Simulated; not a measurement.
A structure of polar orthorhombic HfO2 (1 0 0) on alpha cristobalite (0 0 1) (film strained to the substrate, started from cuts of the bulks and a machine-learned relaxation; slabs Si8O14 and Hf12O24, which can lie off the formulas) off equilibrium:

```
CELL_PARAMETERS angstrom
      5.08305     0.00000    -0.04358
      0.00000     5.08305     0.02563
      0.98888     1.43844    31.83890
ATOMIC_POSITIONS crystal
  Si 0.18084 0.23996 0.13204
  Si 0.64479 0.86276 0.01586
  Si 0.68407 0.34242 0.07429
  Si 0.21658 0.72355 0.19029
  O  0.25211 0.44921 0.16660
  O  0.41595 0.22090 0.09628
  O  0.62411 0.64423 0.05701
  O  0.91532 0.33941 0.10837
  O  0.13546 0.95124 0.15501
  O  0.78739 0.15399 0.03494
  Si 0.13465 0.15813 0.36274
  Si 0.70938 0.76747 0.24804
  Si 0.64278 0.24902 0.30555
  Si 0.17343 0.63959 0.42264
  O  0.21081 0.35877 0.39850
  O  0.35339 0.16692 0.32459
  O  0.62528 0.54533 0.28438
  O  0.85013 0.24049 0.34370
  O  0.99273 0.69241 0.22736
  O  0.11999 0.85867 0.38293
  O  0.49528 0.79273 0.21098
  O  0.73318 0.04788 0.27010
  Hf 0.61216 0.38201 0.56673
  Hf 0.09192 0.31611 0.63547
  Hf 0.16748 0.86517 0.54723
  Hf 0.68524 0.84153 0.48959
  O  0.43755 0.12638 0.61696
  O  0.96484 0.14332 0.57916
  O  0.03816 0.00395 0.48811
  O  0.51736 0.07304 0.52993
  O  0.87981 0.61143 0.53258
  O  0.41157 0.58430 0.51571
  O  0.32754 0.62495 0.59717
  O  0.80797 0.56957 0.61576
  Hf 0.54713 0.30552 0.73445
  Hf 0.05181 0.29920 0.80572
  Hf 0.04871 0.78693 0.72177
  Hf 0.56340 0.79433 0.65036
  O  0.39004 0.07800 0.79391
  O  0.88348 0.08321 0.75774
  O  0.90477 0.01274 0.66843
  O  0.39399 0.99848 0.70519
  O  0.78019 0.54247 0.69736
  O  0.28985 0.53039 0.67998
  O  0.27085 0.54138 0.76204
  O  0.77797 0.56449 0.77916
  Hf 0.66478 0.20906 0.90102
  Hf 0.10259 0.22774 0.97360
  Hf 0.09620 0.68576 0.89408
  Hf 0.58027 0.77561 0.82160
  O  0.34894 0.97645 0.00358
  O  0.94763 0.98170 0.93377
  O  0.89980 0.98055 0.84946
  O  0.43018 0.91265 0.88544
  O  0.81677 0.47746 0.85918
  O  0.30299 0.51043 0.84512
  O  0.34874 0.38397 0.92961
  O  0.86046 0.47463 0.94078
```

Method: PBE (plane waves to 420 eV, PAW). Spin–orbit coupling is left out; the runs are not spin-polarised. Its k-point mesh 5×5×1, Fermi–Dirac width 0.05 eV.

Question: What forces act on the atoms (eV/Å, in the order given), and what is the pressure?

Answer: 
```csv
atom,Fx,Fy,Fz
Si1,-0.043,0.091,-0.583
Si2,0.686,0.072,-0.105
Si3,0.092,0.052,-0.295
Si4,-0.028,0.009,-0.318
O5,0.100,0.115,0.292
O6,-0.078,-0.097,0.173
O7,-0.160,-0.125,0.239
O8,0.213,-0.016,0.293
O9,0.013,-0.068,0.223
O10,-0.078,0.617,0.242
Si11,-0.021,0.024,-0.521
Si12,-0.024,0.025,0.176
Si13,-0.109,-0.079,0.187
Si14,0.193,0.053,-0.330
O15,0.038,0.302,0.302
O16,0.057,0.028,-0.029
O17,0.033,0.078,-0.174
O18,-0.010,0.015,0.059
O19,0.014,-0.023,-0.048
O20,-0.016,-0.268,0.136
O21,-0.010,0.056,0.035
O22,0.048,-0.106,-0.237
Hf23,-0.155,0.175,-0.446
Hf24,-0.008,-0.121,-0.301
Hf25,0.094,0.163,-0.578
Hf26,0.382,-0.652,0.122
O27,0.037,-0.063,0.234
O28,-0.107,0.316,0.341
O29,-0.567,0.091,0.323
O30,-0.037,0.061,-0.173
O31,-0.048,0.103,-0.253
O32,0.162,0.002,0.300
O33,0.041,-0.070,0.283
O34,0.106,0.086,0.086
Hf35,0.007,0.029,0.169
Hf36,-0.083,0.086,0.872
Hf37,-0.149,0.005,0.262
Hf38,-0.069,-0.134,-0.405
O39,-0.031,0.104,-0.221
O40,-0.004,-0.045,-0.178
O41,-0.009,-0.138,0.150
O42,0.022,-0.006,0.009
O43,0.088,0.005,0.074
O44,0.077,-0.008,0.131
O45,0.129,0.026,-0.211
O46,0.140,-0.123,-0.281
Hf47,0.412,0.065,0.600
Hf48,-1.116,-1.112,0.304
Hf49,-0.242,-0.051,0.917
Hf50,-0.088,-0.043,0.665
O51,-0.164,0.165,-0.095
O52,0.256,0.287,-0.689
O53,-0.083,0.024,-0.468
O54,-0.037,-0.176,-0.328
O55,0.122,-0.028,-0.324
O56,0.058,-0.044,-0.463
O57,-0.012,0.262,0.106
O58,-0.034,0.005,-0.254
```

Pressure: 1.41 GPa.
